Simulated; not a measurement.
```xyz
24
Lattice="4.1711 0.0000 0.0000 -2.0855 3.6123 0.0000 0.0000 0.0000 39.5037" Properties=species:S:1:pos:R:3 pbc="T T T"
Ga     0.0000     2.4082    -0.0141
As     0.0000     2.4082     2.4897
Ga     2.0855     1.2041     3.2886
As     2.0855     1.2041     5.7947
Ga     0.0000     2.4082     6.5946
As     0.0000     2.4082     9.1009
Ga     2.0855     1.2041     9.9007
As     2.0855     1.2041    12.4071
Ga     0.0000     2.4082    13.2066
As     0.0000     2.4082    15.7126
Ga     2.0855     1.2041    16.5159
As     2.0855     1.2041    19.0226
Al     0.0000     2.4082    19.7998
As     0.0000     2.4082    22.2955
Al     2.0855     1.2041    23.0796
As     2.0855     1.2041    25.5737
Al     0.0000     2.4082    26.3577
As     0.0000     2.4082    28.8516
Al     2.0855     1.2041    29.6357
As     2.0855     1.2041    32.1296
Al     0.0000     2.4082    32.9138
As     0.0000     2.4082    35.4077
Al     2.0855     1.2041    36.1877
As     2.0855     1.2041    38.6835
```

Method: PBE (plane waves to 420 eV, PAW). Scalar-relativistic, without spin–orbit coupling; PBE gaps are too small against experiment. Its k-point mesh 9×9×1, Fermi–Dirac width 0.01 eV.

Problem. This cell holds two materials in layers. Name them, and give its gap.

Solution. A (0001) superlattice of 6 layers of GaAs and 6 of AlAs (both in the wurtzite type), in-plane lattice that of GaAs strained by +3 %; the cell holds Ga6As12Al6 (GaAs and AlAs held in this type, which need not be the stable form).
```
Item                                                                                     Value
-----------------------------------------------------------------------  ---------------------
strain of bulk GaAs held on this lattice, in plane and along the normal  +3.00 %, then -0.90 %
strain of bulk AlAs held on this lattice, in plane and along the normal  +3.19 %, then -1.32 %
PBE gap of the superlattice over the mesh and listed points off it                     0.29 eV
slope of the mean potential energy in GaAs                                      -0.6 MV/cm × e
slope of the mean potential energy in AlAs                                      +0.6 MV/cm × e
```
